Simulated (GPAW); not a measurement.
Band structure of the (001) slab of BiTeBr (cut from a parent of space group no. 156; 3 atoms in the cell).

```xyz
3
Lattice="4.3359 0.0000 0.0000 -2.1680 3.7550 0.0000 0.0000 0.0000 19.5946" Properties=species:S:1:pos:R:3 pbc="T T T"
Bi     0.0000     0.0000     9.8601
Te     0.0000     2.5033    11.5946
Br     2.1680     1.2517     8.0000
```

Method: PBE, GPAW PAW datasets PBE (gpaw-data 1.0.1) (plane waves; GPAW).

Settings: mode = pw; ecut = 550 eV; xc = PBE; kpts = 9 9 1; mesh shift (steps) = 0 0 0; occupations.name = methfessel-paxton; occupations.width = 0.2 eV; occupations.order = 0; nbands = -6; convergence.density = 1e-05 e/electron; convergence.bands = -4; symmetry.symmorphic = false; symmetry.tolerance = 0.0005; maxiter = 120.

The starting cell comes from a database of computed structures (which also holds hypothetical and non-ambient phases and stackings), without a prior relaxation at this level. The slab is cut from that crystal, and its faces are unrelaxed. Its lattice was rescaled in the plane by a random factor within 2.5 % of one. Spin-orbit coupling is off. Spin polarisation is off, though cut faces can carry moments; a gap of a slab can lie between surface states. The two faces of this cut differ, and no dipole correction was used.

Problem. Predict the gap along the standard path and the places of the band edges.

Solution. The gap along the path is 1.58 eV, from a point between K and Γ to Γ; the smallest direct gap on it is 1.87 eV.

Levels in eV from the top of the valence band on the SCF mesh, bands 11 to 18:
```json
[
 {"point": "Γ", "11": "-1.40", "12": "-0.35", "13": "-0.30", "14": "-0.30", "15": "1.59", "16": "2.56", "17": "2.56", "18": "5.39"},
 {"point": "M", "11": "-2.29", "12": "-1.15", "13": "-0.78", "14": "-0.75", "15": "2.51", "16": "3.50", "17": "3.64", "18": "5.50"},
 {"point": "K", "11": "-2.89", "12": "-1.24", "13": "-0.93", "14": "-0.43", "15": "2.98", "16": "3.77", "17": "3.97", "18": "7.11"}
]
```
